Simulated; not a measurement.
**What Zn → Be does to ZnCo3C**

Start from ZnCo₃C in the anti-perovskite structure (space group Pm-3m, No. 221; a = 3.6838 Å; ferromagnetic; a cell from a computed database, its experimental status unchecked).

The change: every Zn is replaced by Be, then cell and atoms are relaxed.

Calculations: PBEsol (PAW; 420 eV plane waves; no spin-orbit coupling). Γ-centred 13×13×13 mesh, Fermi–Dirac width 0.05 eV.

```
quantity                                  base          changed      shift
-----------------------------  ---------------  ---------------  ---------
lattice parameter a                    3.684 Å          3.613 Å   -0.071 Å
space group                    Pm-3m (No. 221)  Pm-3m (No. 221)          –
shortest interatomic distance          1.842 Å          1.806 Å  -0.0355 Å
band gap                                  zero             zero          –
magnetic state                   ferromagnetic    ferromagnetic          –
largest site moment                    0.34 μB          0.33 μB  -0.016 μB
```

Cost of the whole job for the changed cell (relaxation, final SCF and bands): very roughly 2.5 core-minutes.

The magnetic state is the one reached from the starting moments; the real material's order can differ, and small cells can't hold many antiferromagnetic ones. Whether these cells are dynamically stable was not tested. As relaxed here, BeCo3C is a hypothetical phase, not in the database extracts checked. Seeded moments were not kept for Zn → Be.
